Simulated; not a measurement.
Cell and atoms of amorphous In$_{20}$Sn$_{2}$O$_{34}$H$_{2}$:

```xyz
58
Lattice="9.5613 -0.3561 0.3982 -0.3561 9.2986 -0.6522 0.3982 -0.6522 9.1439" Properties=species:S:1:pos:R:3 pbc="T T T"
In     7.5494     1.7474     3.6625
In     7.0970     0.6795     0.2837
In     0.1313     5.4630     5.0952
In     5.2229     5.8075     7.2252
In     8.5493     5.9809     8.7785
In     4.4101     2.1021     6.0252
In     9.3938     4.4432     2.3947
In     6.1726     7.8447     2.0900
In     9.3792     8.2368     3.5672
In     0.9233     1.4389     1.0418
In     4.3370    -0.2112     8.7923
In     0.9905     8.3810     6.4602
In     6.1292     4.0111     0.9803
In     6.1121     4.8749     4.1304
In     1.3258     2.2603     4.9483
In     7.3805     3.0653     6.8589
In     2.1586     7.2371     0.6472
In     1.7280     3.9945     7.9782
In     5.8130     8.5959     5.3254
In     3.1056     6.9246     3.9315
Sn     3.0358     3.7842     2.1364
Sn     3.9861     0.4711     2.8542
O      6.1003     0.8081     2.3263
O      4.2058     0.1090     6.7769
O      1.2750     3.5887     0.8150
O      3.3488     1.8098     4.2081
O      3.1396     1.6992     1.4051
O      9.4313     6.1179     3.6424
O      1.4202     3.9480     3.6066
O      7.7094     8.3712     0.6819
O      0.7546     0.3221     5.5665
O      2.9402     5.8400     2.1662
O      5.9297     8.0079     7.4295
O      4.9550     3.6241     2.8614
O      2.4933     2.5617     6.7359
O      6.8176     1.8248     8.5841
O      4.0607     4.0059     0.2905
O      1.8819     8.4879     2.4080
O      5.4525     3.9421     6.1411
O      3.3608     5.4253     8.1690
O      6.6287     5.7929     2.1882
O      4.0156     8.4014     0.6239
O      0.2773     6.0896     0.1706
O      7.9089     3.8471     4.7533
O      5.0923     6.4690     5.1420
O      1.9114     6.6564     5.5388
O      1.8728     8.3963     8.4094
O      7.2989     8.4781     3.7890
O      6.5397     1.4448     5.5844
O      7.8817     3.0700     1.9450
O      4.5266     8.4050     3.4467
O      6.9108     4.7600     8.3314
O      9.5970     0.3765     8.7863
O      9.6142     0.9979     3.3760
O      8.9288     6.6241     6.8571
O      9.5890     3.4136     6.9191
H      3.7662     4.8722    -0.1092
H      9.6400     1.1896     8.2428
```

Level of theory: PBE, scalar-relativistic without spin-orbit coupling (plane waves to 420 eV, PAW). The usual formal charges leave 2 electrons over, so the level spacing at the Fermi energy parts defect or band states and needn't be the band gap.

The cell was made by melting and quenching with the CHGNet potential and then relaxed with DFT. O atoms were pushed apart under 1.9 Å during the dynamics, to hinder bonds among them. The hot cell started wider than the set density and was brought back towards it in steps. It is the lowest in DFT energy of 2 quenches. It is a model cell: composition and starting density were chosen by hand, and all elements were melted together. No dispersion term was used. Its density started from a set value of 6.58 and ended at 6.34 g/cm³. The simulated quench (nominally 530 K/ps over its main leg) is rapid and tends to freeze in more defects than a deposited or slowly cooled glass has. A cell of this size samples the disorder only roughly. Volume and shape were free in the relaxation. On a 2×2×2 Γ-centred mesh force components of up to 0.14 eV/Å stay, since the relaxation ran on the zone centre alone.

Cut-offs for bonds: In-In 3.12 Å, In-Sn 3.09 Å, In-O 2.76 Å, In-H 2.08 Å, Sn-Sn 3.06 Å, Sn-O 2.46 Å, Sn-H 2.04 Å, O-O 1.58 Å, O-H 1.16 Å, H-H 0.90 Å. Two cations that share two anions don't count as bonded, nor two that share one unless they lie closer than In-In 3.04 Å, In-Sn 3.01 Å, Sn-Sn 2.97 Å.

**Question.** Give the coordination numbers, mean bond lengths and angles.

**Answer.** 
The mean coordination of In by anions is 5.35 (1 with 4, 11 with 5, 8 with 6) and the mean coordination of Sn by anions comes out as 6.00 (2 with 6). The mean coordination of O is 3.56 (15 with 3, 19 with 4) and the mean coordination of H is 1.00 (2 with 1). The mean In-O bond is 2.218 Å (spread 0.120 Å, 107 counted) and the mean Sn-O bond is 2.125 Å (spread 0.070 Å, 12 counted). The mean O-H bond comes out as 0.989 Å (spread 0.010 Å, 2 counted) and the bond angle at In is mean 104.8°, spread 27.7°. The bond angle at Sn comes out as mean 104.3°, spread 31.1°. The bond angle at O is mean 110.0°, spread 14.2°.

**Question.** List the pairs of like atoms that count as bonded by the rules above.

**Answer.** There are none by these rules.

**Question.** What Bader charges do the atoms carry, from a run on the zone centre alone?

**Answer.** Means (range): In +1.77 e (+1.70 to +1.81), Sn +2.34 e (+2.32 to +2.36), O -1.21 e (-1.24 to -1.18), H +0.57 e (+0.56 to +0.58).
| atom | charge (e) |
|---|---|
| In1 | +1.75 |
| In2 | +1.75 |
| In3 | +1.77 |
| In4 | +1.75 |
| In5 | +1.71 |
| In6 | +1.79 |
| In7 | +1.77 |
| In8 | +1.77 |
| In9 | +1.80 |
| In10 | +1.77 |
| In11 | +1.70 |
| In12 | +1.77 |
| In13 | +1.81 |
| In14 | +1.73 |
| In15 | +1.78 |
| In16 | +1.76 |
| In17 | +1.81 |
| In18 | +1.76 |
| In19 | +1.81 |
| In20 | +1.76 |
| Sn21 | +2.32 |
| Sn22 | +2.36 |
| O23 | -1.21 |
| O24 | -1.18 |
| O25 | -1.22 |
| O26 | -1.23 |
| O27 | -1.21 |
| O28 | -1.20 |
| O29 | -1.21 |
| O30 | -1.20 |
| O31 | -1.20 |
| O32 | -1.23 |
| O33 | -1.19 |
| O34 | -1.21 |
| O35 | -1.20 |
| O36 | -1.20 |
| O37 | -1.23 |
| O38 | -1.24 |
| O39 | -1.21 |
| O40 | -1.21 |
| O41 | -1.21 |
| O42 | -1.21 |
| O43 | -1.22 |
| O44 | -1.22 |
| O45 | -1.21 |
| O46 | -1.18 |
| O47 | -1.21 |
| O48 | -1.22 |
| O49 | -1.20 |
| O50 | -1.20 |
| O51 | -1.22 |
| O52 | -1.22 |
| O53 | -1.20 |
| O54 | -1.19 |
| O55 | -1.22 |
| O56 | -1.22 |
| H57 | +0.58 |
| H58 | +0.56 |
